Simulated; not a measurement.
Consider the energy of the reaction as written. Reaction: 5 cell B + 32 Si (diamond) + 4 H2 (gas) → cell A. A negative value means that the right-hand side lies lower.

Cell A: a stack of composition Ta20Si32As20H8 on the in-plane vectors of Si (diamond, Fd-3m) (100), but not a cut of that crystal, 80 atoms, square cell of 7.74 Å (59.8 Å²), symmetry P2 within 0.02 Å, 22.3 Å thick under 16 Å of vacuum, so it may be strained; planes from bottom to top: H4 | Si4H4 | Si4 × 7 | As5 | Ta5 | As5 | Ta5 | As5 | Ta5 | As5 | Ta5, its two faces unlike (dipole correction applied); a model cell; spin state with PBE: run without spin, k-point mesh 5×5×1.
```
CELL_PARAMETERS angstrom
      7.73573     0.00000     0.00000
      0.00000     7.73573     0.00000
      0.00000     0.00000    38.16757
ATOMIC_POSITIONS crystal
  Si 0.25053 0.04325 0.23644
  Si 0.00000 0.00000 0.27022
  Si 0.00248 0.24809 0.30642
  Si 0.25473 0.24480 0.34180
  Si 0.25664 0.99443 0.37756
  Si 0.00000 0.00000 0.41047
  Si 0.97332 0.23759 0.44811
  Si 0.20968 0.29170 0.48499
  H  0.25157 0.97007 0.20015
  H  0.25023 0.23574 0.23124
  Si 0.24789 0.54299 0.23635
  Si 0.00000 0.50000 0.27105
  Si 0.99752 0.75191 0.30642
  Si 0.24810 0.74438 0.34190
  Si 0.24745 0.49408 0.37766
  Si 0.00000 0.50000 0.41456
  Si 0.02668 0.76241 0.44811
  Si 0.27619 0.80108 0.48464
  H  0.24381 0.46939 0.20011
  H  0.24779 0.73542 0.23104
  Si 0.74947 0.95675 0.23644
  Si 0.50000 0.00000 0.27057
  Si 0.50275 0.25215 0.30580
  Si 0.75190 0.25562 0.34190
  Si 0.74336 0.00557 0.37756
  Si 0.50000 0.00000 0.41610
  Si 0.47592 0.26265 0.45080
  Si 0.72381 0.19892 0.48464
  H  0.74977 0.76426 0.23124
  H  0.74843 0.02993 0.20015
  Si 0.75211 0.45701 0.23635
  Si 0.50000 0.50000 0.26959
  Si 0.49725 0.74785 0.30580
  Si 0.74527 0.75520 0.34180
  Si 0.75255 0.50592 0.37766
  Si 0.50000 0.50000 0.41221
  Si 0.52408 0.73735 0.45080
  Si 0.79032 0.70830 0.48499
  H  0.75221 0.26458 0.23104
  H  0.75619 0.53061 0.20011
  Ta 0.29998 0.40033 0.78334
  Ta 0.50000 0.50000 0.55870
  Ta 0.40071 0.70018 0.63357
  Ta 0.20023 0.59997 0.71068
  As 0.29656 0.39908 0.60852
  As 0.20495 0.58966 0.52793
  As 0.40030 0.69997 0.76306
  As 0.50000 0.50000 0.68506
  Ta 0.70002 0.59967 0.78334
  Ta 0.90097 0.70564 0.55582
  Ta 0.80082 0.90014 0.63386
  Ta 0.60018 0.80006 0.71067
  As 0.70344 0.60092 0.60852
  As 0.59739 0.80229 0.53283
  As 0.80015 0.89987 0.76323
  As 0.90027 0.70029 0.68540
  Ta 0.10045 0.79969 0.78332
  Ta 0.29485 0.89906 0.55604
  Ta 0.19918 0.09986 0.63386
  Ta 0.00000 0.00000 0.71076
  As 0.09944 0.79947 0.60796
  As 0.00000 0.00000 0.52645
  As 0.19985 0.10013 0.76323
  As 0.30014 0.89976 0.68516
  Ta 0.50000 0.00000 0.78327
  Ta 0.70515 0.10094 0.55604
  Ta 0.59929 0.29982 0.63357
  Ta 0.39982 0.19994 0.71067
  As 0.50000 0.00000 0.60763
  As 0.40261 0.19771 0.53283
  As 0.59970 0.30003 0.76306
  As 0.69986 0.10024 0.68516
  Ta 0.89955 0.20031 0.78332
  Ta 0.09903 0.29436 0.55582
  Ta 0.00000 0.50000 0.63412
  Ta 0.79977 0.40003 0.71068
  As 0.90056 0.20053 0.60796
  As 0.79505 0.41034 0.52793
  As 0.00000 0.50000 0.76309
  As 0.09973 0.29971 0.68540
```

Cell B: a slab of TaAs (I4₁md) cut along (001), 8 atoms, square cell of 3.46 Å (12.0 Å²), symmetry Pmm2 within 0.02 Å, 9.7 Å thick under 16 Å of vacuum, in-plane vectors held at the crystal's; planes from bottom to top: (Ta | As) × 4, its two faces unlike (dipole correction applied); all atoms within 0.5 Å of the crystal's sites, in a cell too small to show a reconstruction; spin state with PBE: net moment 1.1 μB a cell, k-point mesh 9×9×1.
```
TaAs
1.0
    3.46208     0.00000     0.00000
    0.00000     3.46208     0.00000
    0.00000     0.00000    25.77833
Ta As
4 4
Direct
  0.49790   0.00628   0.31602
  0.49809   0.50631   0.65214
  0.99800   0.50630   0.53709
  0.99798   0.00630   0.42279
  0.49801   0.00630   0.57578
  0.99808   0.00631   0.69295
  0.99791   0.50629   0.34498
  0.49799   0.50631   0.46094
```

Reference: Si (diamond, Fd-3m), 8 atoms in the cell, the relaxed perfect crystal repeated, atoms not moved again, k-point mesh 5×5×13 on the run's own vectors.

Reference: an isolated H2 molecule (singlet) in a box of 11 × 11 × 13 Å.

Computed with an electronic-structure code (plane waves, PAW), the program's default PAW set, cutoff 420 eV, 500 eV for r2SCAN. The structures are at rest with PBE, within the held lattices; other levels are single points on them. Neutral cells; Fermi-Dirac smearing of at most 0.10 eV in the solids, energies taken to zero width. The lattices are those relaxed with PBE or held as stated, so at other levels the solids can be strained, which adds to the spread. Larger cells are relaxed from a start prepared with the learned potential CHGNet, on a coarser mesh till forces fall under 0.03 eV/Å, which some starts already meet. A dispersion term (D3(BJ), or D4 for r2SCAN) was computed beside these levels and is taken off wherever the name lacks it. No zero-point or thermal terms. Cells are local rest points, mostly with their start's symmetry. Spin-orbit coupling is left out. Cell A was run without spin at both levels, though its top face ends in Ta like the bottom face of B, where B's moment mostly sits. A moment there could lower A, so the reaction energies may be too high, and part of the spread between the levels may come from this. B's spin state is the one reached from its starting moments, not a proven ground state. No correction for cell size. The state moves with the level: B has a net moment of 1.5 μB with r2SCAN and 1.1 μB with PBE. The cells' k-point meshes differ in density, so the last digit is unsettled. Cell A has symmetry P2 within 0.02 Å and got no random move, so less symmetric positions, which may lie lower, weren't tried.

**Question.** What value does PBE give?

**Answer.** 3.09 eV, for 5 cell B + 32 Si (diamond) + 4 H2 (gas) → cell A.

**Question.** What do the other levels give, and how wide is the spread?

**Answer.** 
| Functional | value (eV) | less PBE |
|---|---|---|
| r2SCAN | 4.02 | 0.93 |

The levels shown span 0.93 eV, from PBE (3.09) to r2SCAN (4.02).

The program is a code for electronic structure.
